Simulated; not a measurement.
Effect of biaxial strain +2.50 %, plane normal [001], relaxed out of plane on BaS

Consider BaS in the rock salt structure (space group Fm-3m, No. 225; a = 6.331 Å). Axes: x, y, z lie along the cube axes.

One thing is altered: biaxial strain +2.50 %, plane normal [001], relaxed out of plane (Cartesian); in-plane vectors clamped, the third vector and the atoms free.

Level of theory: PBEsol/PAW, no spin-orbit coupling. k-mesh 9×9×9 (Γ-centred); smearing 0.05 eV (Fermi–Dirac).

The space group goes from Fm-3m (No. 225) to I4/mmm (No. 139) and the shortest interatomic distance shrinks by 0.026 Å, from 3.166 Å to 3.140 Å. The energy rises by 13 meV/atom and the pressure (mean of the normal stresses, compression positive) shrinks by 1.63 GPa, from 0.01 GPa to -1.62 GPa. The band gap drops by 0.02 eV (2.04 eV → 2.02 eV) and the gap character amounts to indirect, Γ → M. The smallest direct gap rises by 0.02 eV to 2.15 eV and the electron mass goes from 1.3 mₑ along k, 0.32 mₑ across (at X) to 1.3 mₑ along k, 0.33 mₑ across (at X). The hole mass amounts to 0.21 mₑ out of plane, 2.9 mₑ in plane (at Γ) and the valence-band top at Γ (three highest levels, from the VBM) goes from 0.00, 0.00, 0.00 eV to 0.00, -0.10, -0.10 eV. The out-of-plane strain is -0.81 % and the ratio −ε⊥/ε∥ amounts to 0.33. The mean in-plane stress (compression positive) is -2.4 GPa.

Final structure (turned so that z lies along the plane normal):

```
BaS
1.0
    4.58894     0.00000     0.00000
    0.00000     4.58894     0.00000
    2.29447    -2.29447     3.13995
Ba S
1 1
Direct
  0.00000   0.00000   0.00000
  0.50000   0.50000   0.00000
```

Effective masses come from finite differences of ±0.01 Å⁻¹. Along k means along the line from Γ to the band edge. No phonon test of stability was made. Labels are those of the standard path for the cell's own space group.
